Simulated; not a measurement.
A periodic model of molten Si₂₄O₄₇S: The frame is taken from the liquid, at a set temperature of 3500 K (mean kinetic temperature of the stretch 3584 K), run with the CHGNet potential and a short-range wall. O atoms were pushed apart under 1.9 Å during the dynamics, to hinder bonds among them. The volume is set by the preparation, not predicted. It is a model cell: composition and starting density were chosen by hand, and all elements were melted together. Levels lie close to the Fermi energy in this frame, and no moments were tried. The stretch lasted under a few ps.

```
CELL_PARAMETERS angstrom
     10.30729     0.00000     0.00000
      0.00000    10.30729     0.00000
      0.00000     0.00000    10.30729
ATOMIC_POSITIONS crystal
  Si 0.78069 0.66136 0.18489
  Si 0.24291 0.11396 0.78267
  Si 0.80218 0.94236 0.08728
  Si 0.63214 0.03993 0.39517
  Si 0.45826 0.44139 0.57991
  Si 0.87136 0.71057 0.91630
  Si 0.12143 0.78309 0.11244
  Si 0.08226 0.28909 0.34149
  Si 0.36695 0.52648 0.81774
  Si 0.18496 0.02293 0.35852
  Si 0.52057 0.15773 0.67089
  Si 0.18235 0.33915 0.62146
  Si 0.00868 0.56356 0.61201
  Si 0.78641 0.75223 0.65276
  Si 0.54137 0.22143 0.17402
  Si 0.13375 0.30906 0.89415
  Si 0.37538 0.89796 0.40810
  Si 0.42233 0.46675 0.27559
  Si 0.37064 0.83098 0.83203
  Si 0.92586 0.04396 0.32250
  Si 0.56431 0.04514 0.94705
  Si 0.59675 0.47129 0.04611
  Si 0.04551 0.57269 0.02746
  Si 0.49011 0.70949 0.59414
  O  0.13200 0.26825 0.49736
  O  0.43622 0.56134 0.67283
  O  0.36002 0.68693 0.85944
  O  0.75361 0.75386 0.81544
  O  0.54629 0.90063 0.40323
  O  0.30328 0.04434 0.45754
  O  0.42078 0.30581 0.25610
  O  0.31042 0.42199 0.59000
  O  0.66552 0.14268 0.27601
  O  0.95257 0.19101 0.37991
  O  0.58064 0.14365 0.81654
  O  0.50278 0.55768 0.18158
  O  0.51657 0.11346 0.07814
  O  0.04254 0.41745 0.64209
  O  0.91243 0.85677 0.98288
  O  0.27297 0.88455 0.29388
  O  0.14039 0.19855 0.71940
  O  0.12022 0.64632 0.56332
  O  0.66111 0.32652 0.08518
  O  0.14349 0.14055 0.29048
  O  0.45325 0.44987 0.90788
  O  0.39486 0.74270 0.48139
  O  0.48379 0.83296 0.69643
  O  0.59663 0.09558 0.55066
  O  0.99534 0.63599 0.87552
  O  0.03901 0.94337 0.39737
  O  0.87961 0.88736 0.64819
  O  0.50250 0.48932 0.43348
  O  0.24051 0.94007 0.82514
  O  0.87423 0.62976 0.59115
  O  0.24265 0.18939 0.91813
  O  0.66776 0.69512 0.59696
  O  0.37374 0.13583 0.71060
  O  0.79727 0.98682 0.38845
  O  0.72546 0.02200 0.99328
  O  0.14911 0.62146 0.12437
  O  0.88133 0.15040 0.71050
  O  0.09368 0.42632 0.00446
  O  0.69676 0.58898 0.04196
  O  0.53480 0.32438 0.65117
  O  0.89648 0.66583 0.07749
  O  0.23632 0.43641 0.80967
  O  0.46679 0.92619 0.91960
  O  0.92690 0.99709 0.17780
  O  0.73939 0.82165 0.18347
  O  0.79532 0.53678 0.28266
  O  0.17570 0.38650 0.26478
  S  0.93263 0.02033 0.73827
```

Calculation: PBE, scalar-relativistic without spin-orbit coupling (plane waves to 420 eV, PAW). Sampling: the zone centre alone; Fermi-Dirac width 0.1 eV; no spin polarisation. One k-point is coarse where levels lie close to the Fermi energy, as here: forces can move by some tenths of an eV/Å on a denser mesh.

Task: What static pressure (without the ions' kinetic part) does the frame have on this sampling and cutoff?

Result: 2.31 GPa

Task: Give the forces on the atoms.

Result: 
```tsv
atom	Fx	Fy	Fz
Si1	-2.67	-3.26	2.49
Si2	2.61	-6.65	3.27
Si3	6.38	-5.52	2.93
Si4	4.40	-1.20	2.13
Si5	2.75	-4.33	-4.48
Si6	-3.60	5.72	1.29
Si7	0.86	1.87	1.04
Si8	2.21	-2.28	1.55
Si9	-2.95	2.28	0.31
Si10	-2.28	-6.87	2.13
Si11	1.65	3.10	0.56
Si12	-2.53	-0.01	0.20
Si13	2.32	1.17	-1.04
Si14	6.17	2.09	2.89
Si15	3.97	4.29	3.84
Si16	-0.48	1.47	0.57
Si17	3.49	-1.70	2.29
Si18	-1.57	-0.29	3.45
Si19	1.28	7.33	-2.89
Si20	1.30	0.03	4.72
Si21	1.87	0.59	-2.31
Si22	-2.22	0.30	1.23
Si23	-2.68	-3.48	-2.82
Si24	4.03	1.58	2.35
O25	0.69	-0.39	-2.62
O26	2.91	5.57	1.31
O27	-1.56	-4.33	1.37
O28	1.52	-1.90	0.44
O29	-2.02	2.43	-1.49
O30	2.67	-2.07	1.56
O31	2.76	-1.74	-1.86
O32	-3.78	-2.98	-1.47
O33	-4.14	1.24	-0.72
O34	-2.26	1.69	-1.63
O35	0.97	-1.85	2.00
O36	1.25	-1.36	-2.96
O37	-2.50	-2.26	-2.03
O38	-1.15	-0.17	1.51
O39	-1.27	1.00	-0.55
O40	-0.93	0.54	-1.40
O41	-2.57	3.69	-3.56
O42	1.68	0.82	0.06
O43	-3.46	0.49	0.68
O44	0.52	4.21	-4.98
O45	5.45	-1.35	4.69
O46	-1.86	1.49	-2.05
O47	-2.37	-0.94	1.27
O48	0.07	-0.44	-1.77
O49	3.07	-2.55	-0.21
O50	2.04	2.07	-1.19
O51	-0.88	-0.10	-0.52
O52	-0.70	-0.30	0.44
O53	1.06	0.14	-1.14
O54	-1.40	0.34	1.52
O55	0.41	0.76	2.87
O56	-10.52	-1.47	-3.82
O57	0.52	-0.48	-2.23
O58	-4.32	0.22	1.50
O59	-4.90	2.44	-3.07
O60	1.68	2.98	1.65
O61	-0.80	-0.12	-0.56
O62	-1.08	-0.02	0.32
O63	-0.03	0.66	-1.25
O64	-0.04	-0.76	-0.50
O65	4.37	-3.20	-0.57
O66	-0.67	-0.46	-0.15
O67	0.75	-0.48	1.06
O68	-1.52	0.43	-3.56
O69	0.01	-0.47	-1.06
O70	-0.22	3.58	-1.53
O71	-1.77	0.49	0.38
S72	0.02	-1.30	0.12
```
(forces in eV/Å)
